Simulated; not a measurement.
**Li with two functionals, x(Na) = 0.333, 3 atoms, I4/mmm**

Start from Li in the bcc (W type) structure (space group Im-3m, No. 229; a = 3.435 Å).

(Cell as relaxed with PBE.)

Levels (PAW, earlier PAW set): PBE (420 eV, no spin-orbit coupling); PBEsol (420 eV, no spin-orbit coupling).

Each level relaxes its own structure.

| base | PBE | PBEsol |
|---|---|---|
| volume per atom | 20.26 Å³ | 20.26 Å³ |
| lattice parameter a | 3.435 Å | 3.435 Å |
| band gap | zero | zero |

It is then changed as follows: Na replaces 33.3 % of the Li, ordered in a cell of 3 atoms (starting symmetry I4/mmm) and fully relaxed.

| quantity | PBE | PBEsol |
|---|---|---|
| volume per atom | 25.60 Å³ | 25.41 Å³ |
| mixing energy (to 0.01 eV only: unlike meshes or grids) | +0.04 eV/atom | +0.03 eV/atom |

PBE's volume per atom lies 0.195 Å³ above PBEsol's (0.8 %). Neither level is exact; PBEsol is the comparison here, not a measurement.

These are small ordered cells, not random alloys; other orderings at the same x differ. Stability against distortions was not tested. Under x(Na) = 0.333, 3 atoms, I4/mmm and x(Na) = 0.333, 3 atoms, I4/mmm the cell changed shape so far that it is another structure.
